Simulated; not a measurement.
Consider MgB₂ (space group P6/mmm, No. 191; relaxed with 0.1 eV smearing).

```xyz
3
Lattice="3.0640 0.0000 0.0000 -1.5320 2.6535 0.0000 0.0000 0.0000 3.4977" Properties=species:S:1:pos:R:3 pbc="T T T"
Mg     0.0000     0.0000     0.0000
B      1.5320     0.8845     1.7488
B      0.0000     1.7690     1.7488
```

Cartesian axes are those of the cell as printed.

Method: PBEsol (plane waves to 420 eV, PAW, spin-orbit coupling left out).

One thing is altered: a pure shear with ε_xz = ε_zx = 0.0114, atoms relaxed at fixed cell.

**Question.** Predict the stress tensor and what it implies for the stiffness.

**Answer.** Stress of the strained cell less that of the base (GPa, compression positive):
```
    0.1     0.0    -1.7
    0.0     0.0     0.0
   -1.7     0.0     0.1
```

Then −Δσ/γ with γ = 2ε = 0.0228 gives relaxed-ion elastic constants: C55 ≈ 77 GPa.

Stability against distortions was not tested. The final runs are not spin-polarised.

The program is an electronic-structure code.
